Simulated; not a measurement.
Adsorption energy and surface dipole of O on the 1x1 (001) (indexed on the two-atom tetragonal cell) surface of TiAl (cut with top plane Al), one in a 2x2 cell, started at the site 'bridge Al-Al (span 2.8 Å)', worked from the runs' numbers; total energies count from the potentials' own zero.

All values below come from PBE (plane waves to 420 eV, PAW).

Set-up: 21 atoms, 7.9 Å thick at the start under the adsorbate (thin: gaps and levels are the slab's own); mesh 5x5x1; 0.1 eV smearing; dipole correction on; 8 atoms held, the rest relaxed; held to the start's symmetry, so lower structures may exist; no spin, no spin-orbit, no U, no dispersion correction. At the end it is bonded to 2 Al. In PBE it is, or lies within 0.03 eV of, the lowest of the starts that converged.

```tsv
quantity	value
slab with the adsorbate	-27017.500 eV
clean slab, same cell and mesh	-26448.894 eV
reference, ½ O2(g)	-564.968 eV
area of the cell	31.93 Å²
change of the step from the bottom to the top vacuum level	0.636 eV
```

### Question
What is the adsorption energy against this reference?

### Answer
E(slab + adsorbate) − E(slab) − E(reference) = -3.64 eV, so in this state the adsorbate is more stable than in the reference, at a coverage of 3.13 a nm².

### Question
What dipole does adsorption add to the slab along the outward normal (Helmholtz relation, ε₀ = 0.005526 e/(V·Å))?

### Answer
p = −ε₀·A·ΔV = -0.112 e·Å = -0.54 D; its negative end points to the vacuum, which raises the vacuum level.
